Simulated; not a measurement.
### Question
Name crystals whose electron conductivity mass lies between 0.21 and 0.33 mₑ and whose band gap lies between 0.58 and 0.91 eV, by PBEsol, rigid bands run with an electronic-structure code.

### Answer
Many crystals can fit; among those computed here:
- AgCl (Fm-3m): 0.26 mₑ, 0.73 eV
- Li₃P (P6_3/mmc): 0.30 mₑ, 0.60 eV
- CsAu (Pm-3m): 0.23 mₑ, 0.79 eV

Masses are for dilute carriers at 300 K, harmonic means over directions unless an axis is named. Spin-orbit coupling is left out.

Formula and space group known from diffraction (Crystallography Open Database), not checked to be the room-temperature form: CsAu (Pm-3m), Li3P (P6_3/mmc). The missing spin-orbit coupling matters most for CsAu (Pm-3m).
